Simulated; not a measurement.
For ZnS (P6₃mc, No. 186, 12 atoms in the cell; start mp-9946; 6H polytype, with a stacking between zincblende and wurtzite), PBEsol (PAW) gives:

| Item | Result |
|---|---|
| lattice parameter a | 3.786 Å |
| c axis length | 18.577 Å |

Problem. What does r²SCAN+rVV10 (PAW) give for the same quantities?

Solution. 
- lattice constant a: 3.794 Å (goes up by 0.2 %)
- lattice parameter c: 18.621 Å (goes up by 0.2 %)

Changes are worked out from the printed values.

Unless a cell is named, each level is at its own relaxed cell (PBEsol 19.21, r²SCAN+rVV10 19.34 Å³/atom).

Caveats: the relaxation could not lower the start's symmetry, so the cell can be a saddle point above a distorted one (PBEsol, r²SCAN+rVV10). The program's density-functional and Hartree–Fock values are scalar-relativistic unless marked +SOC, with PAW data made under PBE.

A start named mp-… is a Materials Project structure, which need not be a measured phase.
